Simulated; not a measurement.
A run: CsPbBr3 with a change (uniaxial strain ε_zz = −1.20 %); Kohn–Sham DFT with the PBE functional, run with PAW and 420 eV plane waves, spin-orbit coupling left out.

Input:

Input:
```yaml
crystal:
  lattice:
    - [6.0027825193, 0, 0]
    - [0, 6.0027825193, 0]
    - [0, 0, 5.9307491291]
  atoms:
    - { symbol: Cs, position: [0, 0, 0] }
    - { symbol: Pb, position: [0.5, 0.5, 0.5] }
    - { symbol: Br, position: [0.5, 0, 0.5] }
    - { symbol: Br, position: [0, 0.5, 0.5] }
    - { symbol: Br, position: [0.5, 0.5, 0] }
basis: { ecutwfc: 420, ecutrho_ratio: 4, xc_grid: 2, fft_grid_basis: typed }
kpoints: { mp_grid: { grid: [6, 6, 6] } }
hamiltonian:
  xc: pbe
  dispersion: none
  pseudopotentials: { kind: paw }
scf: { occupations: { method: fermi_dirac, width: 0.05 }, convergence: { dr2_threshold: 0.0000000005 } }
relax: { f_tol: 0.005, max_steps: 50 }
output: { forces: true, stress: true }
checkpoint: { write: state.ck, write_every: 1000 }
```

Output (explanatory and most iteration lines left out):

```
Relaxation: its limit of steps is 50 (relax.max_steps)
Pseudopotential: Cs, paw, valence charge 9
Pseudopotential: Pb, paw, valence charge 14
Pseudopotential: Br, paw, valence charge 7
Crystal: 5 atoms, lattice volume = 213.705 Å³
Basis set: ecut = 420 eV, 4143 PW (Γ), exchange–correlation on 90×90×80 points (8 copies of the dense FFT grid, shifted against one another)
Bands: 27, of which v1, the nominal top of the filled ones, is band 22 counted from 1 (21 counted from 0)
Symmetry: 16 space group operations
Space group: P4/mmm (ITA 123), of the structure as read, at distance tolerance 6.0e-5 Å
k-points: 40 of 216
Functional: x = pbe(κ = 0.804, μ = 0.2195149727645171), c = pbe(β = 0.06672455060314922)
SCF iter   1: F=—  HF=-25933.271794 eV  |F-HF|=—  |Δ(HF+E_count)|=         —  Δρ=4.89e-4  dr2=5.25e-4  ethr=1.77e-3  ⟨swp⟩=7.9  Hψ=5746  notcnv=0
SCF iter   2: F=—  HF=-25933.271431 eV  |F-HF|=—  |Δ(HF+E_count)|=   3.63e-4  Δρ=1.92e-4  dr2=1.05e-4  ethr=1.19e-6  ⟨swp⟩=3.1  Hψ=2962  notcnv=0  defer=1
SCF 1 converged in 7 iterations: F = -25933.271553 eV  dr2 = 1.45e-10
relax step   1: F+E_penalty+E_count = -25933.27155305 eV  Δ(F+E_penalty+E_count) = +0.000e0 eV  max|allowed force component| = 7.652e-30 eV/Å  Δτ_max = 0.0000 Å  (7 SCF iters, accepted)
SCF converged after 7 iterations
Free energy (F): -25933.271553 eV
Internal energy: -25933.271553 eV  (E = F + TS)
E sigma→0 (E₀):  -25933.271553 eV
Fermi energy:    3.915342 eV
--- Forces (eV/Å), atoms counted from 1 ---
  atom   1  Cs    -0.00000000    -0.00000000     0.00000000
  atom   2  Pb    -0.00000000    -0.00000000     0.00000000
  atom   3  Br     0.00000000    -0.00000000     0.00000000
  atom   4  Br     0.00000000     0.00000000     0.00000000
  atom   5  Br    -0.00000000    -0.00000000     0.00000000
--- Stress (GPa, compression-positive) ---
        0.081412       0.000000       0.000000
        0.000000       0.081412       0.000000
        0.000000       0.000000       0.548686
  P = ⅓ Tr σ = 0.2372 GPa (2.372 kbar)
--- Relaxed structure (1 steps of the walk, 1 accepted, 0 SCFs on fresh bases) ---
  atoms:
    - { symbol: Cs, position: [0.0, 0.0, 0.0] }
    - { symbol: Pb, position: [0.5, 0.5, 0.5] }
    - { symbol: Br, position: [0.5, 0.0, 0.5] }
    - { symbol: Br, position: [0.0, 0.5, 0.5] }
    - { symbol: Br, position: [0.5, 0.5, 0.0] }
```

Spin-orbit coupling, missing from the scalar runs, can matter with Pb. Stability against distortions was not tested. The cell was made from CsPbBr$_{3}$ in the cubic perovskite structure (space group Pm-3m, No. 221) by this change: uniaxial strain ε_zz = −1.20 %. Many cubic perovskites are stable only at high temperature; tilts and polar distortions were not tested. This is not the structure that CsPbBr3 has at room temperature and ambient pressure.
